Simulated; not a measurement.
Cl on the 1x1 (111) surface of fcc Ni, ferromagnetic, one in a 2x1 cell, energies for each (10.7 Å²). Energies are against ½ Cl2(g), without zero-point or thermal terms; each row is named by its start. In this cell the Cl atoms form rows with neighbours only 2.5 Å apart, so they repel each other strongly: the energies and sites are those of a crowded layer, not of a lone Cl atom on Ni. Differences of 0.01 eV are too small to rank the sites.

All values below come from PBE (plane waves to 420 eV, PAW).

Model: 8-atom Ni slab, 6.0 Å thick at the start under the adsorbate (thin: gaps and levels are the slab's own), 7x14x1 mesh, Fermi-Dirac 0.1 eV, dipole correction, 4 atoms held, the rest relaxed; each run with such symmetry as its start has; spin-polarised, no spin-orbit, no U, no dispersion correction.

A negative adsorption energy means that the adsorbate is more stable on the surface than in its reference. Starts that drift may end in the same place. Heights count from the host atoms within 0.3 Å of the top one.

| starting site | E_ads (eV) | height (Å) | nearest host atom (Å) | bonded to | Δ work function (eV) | lateral drift (Å) | moment (μB) |
|---|---|---|---|---|---|---|---|
| top Ni | -0.80 | 2.27 | Ni 2.21 | Ni | 0.49 | 0.0 | 5.4 |
| hollow Ni-Ni-Ni over Ni at depth 2.0 Å | -0.80 | 2.07 | Ni 2.24 | Ni | 0.10 | 0.5 | 5.4 |
| hollow Ni-Ni-Ni over Ni at depth 4.0 Å | -0.81 | 1.92 | Ni 2.30 | 3 Ni | -0.27 | 0.2 | 5.3 |
| bridge Ni-Ni (span 2.5 Å) | -0.81 | 1.90 | Ni 2.30 | 3 Ni | -0.31 | 0.9 | 5.3 |
